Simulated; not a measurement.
## Unnamed-code run on CrPbO3 (Pm-3m, 5 atoms in the cell): self-consistent single point

Method: LDA (PW92), PAW files made with PBE (plane waves; the unnamed code).

The input file:

Unnamed-code input:
```yaml
# CrPbO3
crystal:
  lattice:
    - [3.961714, 0.000000, 0.000000]
    - [0.000000, 3.961714, 0.000000]
    - [0.000000, 0.000000, 3.961714]
  atoms:
    - { symbol: Cr, position: [0.000000, 0.000000, 0.000000], spin: 3.0 }
    - { symbol: Pb, position: [0.500000, 0.500000, 0.500000] }
    - { symbol: O, position: [0.000000, 0.000000, 0.500000] }
    - { symbol: O, position: [0.500000, 0.000000, 0.000000] }
    - { symbol: O, position: [0.000000, 0.500000, 0.000000] }
kpoints:
  mp_grid: { grid: [8, 8, 8] }
hamiltonian:
  xc: lda
  pseudopotentials: { paw: { folder: ./paw }, kind: paw }
magnetization:
  spin_polarized: true
scf:
  occupations: { method: gaussian, width: 0.0037 Ry }
output:
  forces: true
  eigenvalues: true
  stress: true
```

The program printed (abridged):

```
WARN basis.ecutwfc = 420 eV, the default
WARN dft: RAYON_NUM_THREADS=1 ignored (pool sized by the plan → 1); use --threads N
Pseudopotentials: kind: paw
Pseudopotential: Cr, paw, valence charge 14
Pseudopotential: Pb, paw, valence charge 14
Pseudopotential: O, paw, valence charge 6
Crystal: 5 atoms, lattice volume = 62.180 Å³
Basis set: ecut = 420 eV, 1213 PW (Γ)
Bands: 30, of which v1, the nominal top of the filled ones, is band 23 counted from 1 (22 counted from 0)
Symmetry: 48 space group operations
Space group: Pm-3m (ITA 221), of the structure as read, at distance tolerance 4.0e-5 Å
Magnetic group: BNS 221.92 (UNI 1594), of the structure as read, at distance tolerance 4.0e-5 Å
k-points: 35 of 512
PAW frozen core: Cr, regenerated for the run's functional, and the local potential with it
PAW frozen core: Pb, regenerated for the run's functional, and the local potential with it
PAW frozen core: O, regenerated for the run's functional, and the local potential with it
Initial density: superposition of atomic densities (chi_scale 0.1, normalization cell, long waves kept (reshape's long-wave potential 0.00 eV rms))
Starting moments: Σ|m| = 3 μB on 1 of 5 sites
Initial wavefunctions: pseudopotential atomic-orbital guess
Eigensolver: davidson
Functional: x = slater, c = lda
iter 1 solved again at ethr=2.04e-3 eV; its pass at ethr=3.10e-3 eV (dr2=9.41e-1 eV) is discarded
SCF iter   1: F=—  HF=-16592.926094 eV  |F-HF|=—  |Δ(HF+E_count)|=         —  Δρ=3.67e-2 (↑3.67e-2 ↓2.54e-2)  dr2=9.36e-1  dr2_m=3.23e-1  M=2.000 μB ∫|m|=2.148 μB  β_m=0.30  ethr=2.04e-3  ⟨swp⟩=1.0  Hψ=10809  notcnv=0
Mixer restart at iter 1: flushing history
all-band conjugate gradients solve this SCF's bands
preconditioner: auto → Kerker (q_TF=auto, 2.595 Å⁻¹)
spin=Collinear: Kerker preconditioning applied to the charge; magnetization (m = ρ↑ − ρ↓) channel mixes plain (no charge-response kernel on spin).
SCF iter   2: F=—  HF=-16592.822424 eV  |F-HF|=—  |Δ(HF+E_count)|=   1.04e-1  Δρ=2.59e-2 (↑2.59e-2 ↓1.88e-2)  dr2=5.61e-1  dr2_m=1.48e-1  M=2.000 μB ∫|m|=2.157 μB  β_m=0.65  ethr=2.04e-3  ⟨swp⟩=2.0  Hψ=2398  notcnv=0
SCF iter   3: F=—  HF=-16592.707485 eV  |F-HF|=—  |Δ(HF+E_count)|=   1.15e-1  Δρ=4.14e-3 (↑3.28e-3 ↓4.14e-3)  dr2=4.55e-2  dr2_m=3.73e-4  M=2.000 μB ∫|m|=2.168 μB  β_m=0.80  ethr=1.22e-3  ⟨swp⟩=2.9  Hψ=3717  notcnv=0  defer=11
SCF iter   4: F=—  HF=-16592.697105 eV  |F-HF|=—  |Δ(HF+E_count)|=   1.04e-2  Δρ=4.37e-3 (↑4.37e-3 ↓2.00e-3)  dr2=2.22e-2  dr2_m=1.24e-3  M=2.000 μB ∫|m|=2.182 μB  β_m=0.73  ethr=9.89e-5  ⟨swp⟩=2.8  Hψ=4354  notcnv=0  defer=139
SCF iter   5: F=—  HF=-16592.695742 eV  |F-HF|=—  |Δ(HF+E_count)|=   1.36e-3  Δρ=5.98e-4 (↑5.98e-4 ↓5.62e-4)  dr2=2.09e-3  dr2_m=6.62e-6  M=2.000 μB ∫|m|=2.175 μB  β_m=0.86  ethr=4.82e-5  ⟨swp⟩=2.1  Hψ=3174  notcnv=0  defer=139
SCF iter   6: F=—  HF=-16592.694990 eV  |F-HF|=—  |Δ(HF+E_count)|=   7.52e-4  Δρ=2.16e-4 (↑2.16e-4 ↓2.16e-4)  dr2=2.24e-4  dr2_m=7.30e-7  M=2.000 μB ∫|m|=2.176 μB  β_m=0.93  ethr=4.54e-6  ⟨swp⟩=2.2  Hψ=3464  notcnv=0  defer=139
SCF iter   7: F=—  HF=-16592.694969 eV  |F-HF|=—  |Δ(HF+E_count)|=   2.13e-5  Δρ=2.72e-4 (↑2.72e-4 ↓1.32e-4)  dr2=9.53e-5  dr2_m=2.95e-6  M=2.000 μB ∫|m|=2.174 μB  β_m=0.97  ethr=4.88e-7  ⟨swp⟩=2.4  Hψ=3161  notcnv=0  defer=139
SCF iter   8: F=—  HF=-16592.694976 eV  |F-HF|=—  |Δ(HF+E_count)|=   7.26e-6  Δρ=9.71e-5 (↑9.71e-5 ↓8.74e-5)  dr2=1.84e-5  dr2_m=2.25e-8  M=2.000 μB ∫|m|=2.175 μB  β_m=0.88  ethr=2.07e-7  ⟨swp⟩=1.8  Hψ=2719  notcnv=0  defer=139
SCF iter   9: F=—  HF=-16592.694974 eV  |F-HF|=—  |Δ(HF+E_count)|=   1.39e-6  Δρ=1.06e-5 (↑1.05e-5 ↓1.06e-5)  dr2=3.11e-7  dr2_m=5.63e-10  M=2.000 μB ∫|m|=2.175 μB  β_m=0.93  ethr=4.00e-8  ⟨swp⟩=2.1  Hψ=2792  notcnv=0  defer=139
SCF iter  10: F=—  HF=-16592.694974 eV  |F-HF|=—  |Δ(HF+E_count)|=   3.23e-8  Δρ=3.56e-6 (↑3.56e-6 ↓2.17e-6)  dr2=1.87e-8  dr2_m=4.61e-10  M=2.000 μB ∫|m|=2.175 μB  β_m=0.95  ethr=6.76e-10  ⟨swp⟩=2.5  Hψ=3592  notcnv=0  defer=139
SCF iter  11: F=-16592.694974 eV  HF=-16592.694974 eV  |F-HF|=9.77e-9  |Δ(HF+E_count)|=   2.98e-9  Δρ=2.31e-6 (↑2.31e-6 ↓1.52e-6)  dr2=1.06e-8  dr2_m=1.06e-10  M=2.000 μB ∫|m|=2.175 μB  ethr=4.06e-11  ⟨swp⟩=6.7  Hψ=6929  notcnv=0
SCF 1 converged in 11 iterations: F = -16592.694974 eV  dr2 = 1.06e-8
SCF converged after 11 iterations
Magnetization: 2.0000 μB (24.0000 up, 22.0000 down)
Absolute magnetization: 2.1787 μB (∫|ρ↑−ρ↓|, with the PAW one-centre terms)
Spin contamination: 0.0643 ħ² per cell (⟨S²⟩ above its minimum at these occupations)
Per-site moments (μB) at R_I (Å): [(1.7020246218444697, 0.8171035125000001), (-0.003715277466612174, 1.155558869240194), (-0.015270702970672873, 0.8171035125000001), (-0.015270702970673197, 0.8171035125000001), (-0.01527070297067325, 0.8171035125000001)]
Free energy (F): -16592.694974 eV
Harris-Foulkes:  -16592.694974 eV  (|F-HF|=9.77e-9)
Internal energy: -16592.689204 eV  (E = F + TS)
E sigma→0 (E₀):  -16592.692089 eV
Entropy (-TS):   -0.005770 eV (-1.154 meV/atom)
Fermi energy:    10.632052 eV
--- Per-component energies (eV) ---
  E_band       = -259.952343
  E_kinetic    = 1082.107923
  E_local      = -3285.817207  (includes V_loc(G=0)·N_el)
  E_nonlocal   = 517.784592
  E_hartree    = 1320.650785
  E_xc         = -528.166328
  E_vxc        = -554.075808  (∫ρ·V_xc dr)
  E_paw        = -11700.254406  (= ΣΔE_a)
  E_vpaw       = -661.253654  (= ΣTr[D̂ρ^β])
  E_aug_tail   = 0.003029  (compensation charges beyond the density's cutoff)
  E_ewald      = -3999.575857
  E_core_change = 0.578266  (= ΣΔE_core)
  E_smearing   = -0.005770  (= −TS)
  E_closure    = 0.000000  (closes the sum)
  Σ components = -16592.694974   (vs F -16592.694974, Δ=0.00e0)
--- Forces (eV/Å), atoms counted from 1 ---
  atom   1  Cr    -0.00000000    -0.00000000    -0.00000000
   [... zero for the other atoms too ...]
  max |Σ_I F_I| component: 2.14e-29 eV/Å
--- Stress (GPa, compression-positive) ---
      -21.415594       0.000000       0.000000
        0.000000     -21.415594       0.000000
        0.000000       0.000000     -21.415594
  P = ⅓ Tr σ = -21.4156 GPa (-214.156 kbar)
  The stress holds the Pulay correction. Without it, at fixed plane waves, as pw.x and ABINIT print it: P = -21.9453 GPa
--- Band table (eV; the first three rows and the last of 70) ---
  k-point 0 ↑: bands = ["-62.3005", "-33.9192", "-33.9192", "-33.9192", "-7.9018", "-6.5796", "-6.5796", "-5.4317", "-5.4317", "-5.4317", "-5.2675", "-5.2675", "3.9923", "5.6532", "5.6532", "5.6532", "8.4847", "8.4847", "8.4847", "8.7719", "8.7719", [...]
  k-point 1 ↑: bands = ["-62.3005", "-33.9202", "-33.9192", "-33.9192", "-7.8333", "-6.5799", "-6.5514", "-5.4384", "-5.4384", "-5.4312", "-5.2996", "-5.2694", "3.6741", "5.7167", "5.7167", "5.8123", "8.0669", "8.0669", "8.4497", "8.4507", "8.7044", [...]
  k-point 2 ↑: bands = ["-62.3005", "-33.9227", "-33.9190", "-33.9190", "-7.6497", "-6.5960", "-6.4766", "-5.4543", "-5.4543", "-5.4300", "-5.3837", "-5.2757", "3.1739", "5.5907", "5.8963", "5.8963", "7.4799", "7.4799", "8.3687", "8.5907", "8.7700", [...]
  k-point 34 ↓: bands = ["-60.2270", "-31.9228", "-31.9228", "-31.9228", "-6.7115", "-6.7115", "-6.7115", "-5.3886", "-5.3886", "-5.0617", "-5.0617", "-5.0617", "4.2225", "4.3495", "4.7050", "4.7050", "4.7050", "5.5219", "5.5219", "9.5745", [...]
```

The run converged in 11 iterations.

The starting cell comes from a database of computed structures (which also holds hypothetical and non-ambient phases and stackings), without a prior relaxation at this level. Its lattice was rescaled by a random factor within 2.5 % of one. Spin-orbit coupling is off. With one magnetic atom in the cell only a parallel order is possible. With a pressure of about -21 GPa the cell is away from its equilibrium volume at this level. The unnamed code's pressure includes its estimate of the finite-basis (Pulay) stress. Without the estimate this run gives -21.95 GPa.
